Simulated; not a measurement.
System: rutile NiF2. Method: PBEsol (PAW).

Run with plane-wave cutoff 520 eV, 8×8×12 k mesh (along the axes of the cell as run), Fermi–Dirac smearing 0.01 eV, spin-polarised with parallel moments, scalar-relativistic PAW data made under PBE.

Cell (relaxed at this level):

```xyz
6
Lattice="4.6232 0.0000 0.0000 0.0000 4.6232 0.0000 0.0000 0.0000 3.0729" Properties=species:S:1:pos:R:3 pbc="T T T"
Ni     0.0000     0.0000     0.0000
Ni     2.3116     2.3116     1.5365
F      1.4062     1.4062     0.0000
F      3.7178     0.9054     1.5365
F      0.9054     3.7178     1.5365
F      3.2169     3.2169     0.0000
```
Starting moments (μB, in the order of the record's atoms Ni Ni F F F F): 2.0 2.0 0.0 0.0 0.0 0.0.

**Question.** What does this level give for the bulk modulus, band gap and pressure derivative B′ of the bulk modulus?

**Answer.** 
* **bulk modulus**: 122 GPa
* **band gap**: 0.48 eV (direct)
* **pressure derivative B′ of the bulk modulus**: 5.1

Note: the magnetic order was assumed, not searched for or taken from measurement; without U or exact exchange, gaps and moments of open d shells tend to come out too small; the bulk modulus comes from volumes at which shape and atoms were relaxed.

Computed values are for the static lattice.

Cost on a shared machine: about 22 core-minutes (a rough figure).

The program is a first-principles code.
